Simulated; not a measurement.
## Li interstitial (zinc-blende ZnSe host)

Method: PBE, PAW (plane waves to 420 eV). A supercell of 64 sites (2×2×2 repeats of a cell of 8 atoms) was used; the energies come from a 2×2×2 shifted sampling of its zone. Site at the start: void with 4Se nearest. Charged cells carry a point-charge image correction with potential alignment at far atoms. Dielectric constants: PBE linear response of the host. Host gap at this level: 1.15 eV. Finite-size and sampling errors can reach tenths of an eV here. PBE underestimates the host's gap, which shifts levels and can delocalise carriers. Spin–orbit coupling is left out. Each state is the lowest found from its start.

Formation energies E_f are given with the Fermi level at the valence-band maximum. Chemical conditions: Se-rich (Δμ(Li) = -1.91 eV, bounded by Li2Se (Fm-3m); only phases computed here count, gases as isolated molecules at 0 K); Zn-rich (Δμ(Li) = -1.19 eV, bounded by Li2Se (Fm-3m); only phases computed here count, gases as isolated molecules at 0 K). Reference phases: Li: bcc Li.

The name describes the start; the neighbours show where the atoms ended.

Charges with a result: +1, 0. Others weren't obtained, and one of them could lie lower, also by skipping a charge.

```json
[
 {"charge": "+1", "moment (μB)": "not spin-polarised", "largest move off a lattice site (Å)": "0.09", "neighbours of the last Li atom of the defect at the end (Å)": "Se 2.50, Se 2.50, Se 2.50, Se 2.50", "image correction with alignment (eV)": "0.20", "E_f, Se-rich (eV)": "0.27", "E_f, Zn-rich (eV)": "-0.44"},
 {"charge": "0*", "moment (μB)": "quenched", "largest move off a lattice site (Å)": "0.08", "neighbours of the last Li atom of the defect at the end (Å)": "Se 2.50, Se 2.50, Se 2.50, Se 2.50", "image correction with alignment (eV)": "–", "E_f, Se-rich (eV)": "–", "E_f, Zn-rich (eV)": "–"}
]
```

* At this level the carrier isn't localised at the defect: at charge 0 electrons occupy the conduction band. Such a state is shallow or no state of the defect, and this cell gives it no level.

Starting moments that weren't kept: charge 0 began with 1 μB and ended with 0.0.
